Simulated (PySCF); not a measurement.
PySCF 2.14.0, B3LYP/def2-svp: [SiH3][Si]1([SiH3])C=C[SiH2]O1, 17 atoms. The geometry is a generated start, not checked to be a minimum at this level.

| Property | Result |
|---|---|
| task | energy |
| method | b3lyp |
| basis | def2-svp |
| two-electron scheme | exact four-centre integrals |
| mf.init_guess | minao (default) |
| mf.DIIS | CDIIS (default) |
| mf.diis_space | 8 (default) |
| mf.grids.level | 3 (default) |
| basis functions | 164 |
| grid points | 217120 |

```xyz
17

Si    -1.0066     2.0934    -0.9932
Si    -0.3719     0.0825    -0.1139
Si    -2.2147    -0.9719     0.7298
C      1.0024     0.2684     1.1804
C      2.1507    -0.3660     0.8568
Si     2.1177    -1.2849    -0.8013
O      0.5017    -0.8918    -1.2348
H      0.1602     2.8167    -1.5676
H     -1.6032     2.9535     0.0637
H     -2.0187     1.9122    -2.0678
H     -2.8282    -0.1535     1.8100
H     -1.8547    -2.2955     1.3067
H     -3.2394    -1.1862    -0.3266
H      0.8303     0.8426     2.0813
H      3.0531    -0.3875     1.4511
H      2.2544    -2.7468    -0.6079
H      3.0669    -0.6851    -1.7668
```
Charge 0, spin multiplicity 1.

The reference run uses exact four-centre integrals. Each setting ran once; only counts and results are compared.

Settings tried, all else as in the reference:
- mol.max_memory = 200 MB, mf.direct_scf_tol = 1e-07, mf.conv_tol = 1e-06 Hartree
- mol.max_memory = 200 MB, mf.direct_scf_tol = 1e-08, mf.conv_tol = 1e-06 Hartree
- mol.max_memory = 200 MB, mf.direct_scf_tol = 1e-10

Question: Which of these stay within 1.0 meV/atom in energy of the reference run?

Answer: Within it: mol.max_memory = 200 MB, mf.direct_scf_tol = 1e-10; mol.max_memory = 200 MB, mf.direct_scf_tol = 1e-08, mf.conv_tol = 1e-06 Hartree; mol.max_memory = 200 MB, mf.direct_scf_tol = 1e-07, mf.conv_tol = 1e-06 Hartree. No setting lies outside.

```json
[
 {"setting": "mol.max_memory = 200 MB, mf.direct_scf_tol = 1e-10", "energy against the reference": "under 0.001 meV/atom"},
 {"setting": "mol.max_memory = 200 MB, mf.direct_scf_tol = 1e-08, mf.conv_tol = 1e-06 Hartree", "energy against the reference": "under 0.001 meV/atom"},
 {"setting": "mol.max_memory = 200 MB, mf.direct_scf_tol = 1e-07, mf.conv_tol = 1e-06 Hartree", "energy against the reference": "+0.082 meV/atom"}
]
```

Total energies are compared; such shifts often cancel in part in energy differences. The small max_memory forces a direct SCF, where direct_scf_tol acts; the reference holds its integrals in memory. Also tried and not ranked: mol.max_memory = 200 MB, mf.direct_scf_tol = 1e-08 (ended without SCF convergence in 50 cycles); mol.max_memory = 200 MB, mf.direct_scf_tol = 1e-09 (ended without SCF convergence in 50 cycles); mol.max_memory = 200 MB, mf.direct_scf_tol = 1e-11 (same energy as a listed run); mol.max_memory = 200 MB, mf.direct_scf_tol = 1e-12 (same energy as a listed run); mol.max_memory = 200 MB (same energy as a listed run); mol.max_memory = 200 MB, mf.direct_scf_tol = 1e-06, mf.conv_tol = 1e-06 Hartree (ended without SCF convergence in 50 cycles). The tolerance is a choice made for this comparison.
